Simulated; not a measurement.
## Response to strain in GaN

The reference is GaN in the zinc blende structure (space group F-43m, No. 216).

```yaml
crystal:
  lattice:
    - [0.00000, 2.27425, 2.27425]
    - [2.27425, 0.00000, 2.27425]
    - [2.27425, 2.27425, 0.00000]
  atoms:
    - { symbol: Ga, position: [0.00000, 0.00000, 0.00000] }
    - { symbol: N, position: [0.25000, 0.25000, 0.25000] }
```

Cartesian axes are those of the cell as printed.

Strains are applied to the cell and any free atomic positions relax.

All numbers come from PBE, no SOC.

Notes on the quantities. energy relative to the base: free energy F.

```tsv
uniaxial strain ε_zz (%)	energy relative to the base (meV/atom)
-3	8.5
-2.5	?
-2	3.8
-1.5	2.1
-1	0.9
-0.5	0.2
0	0.0
```

Q: Fit ΔE = Aε² + Bε³ (ε in %) to the rows shown and predict the withheld row.

A: Least squares on the printed values gives A = 0.933 and B = -0.0040 meV/atom (largest residual 0.0 meV/atom); this predicts 5.9 meV/atom, and the run gives 5.9 meV/atom, in agreement.

Whether these cells are dynamically stable was not tested. This is not the structure that GaN has at room temperature and ambient pressure.
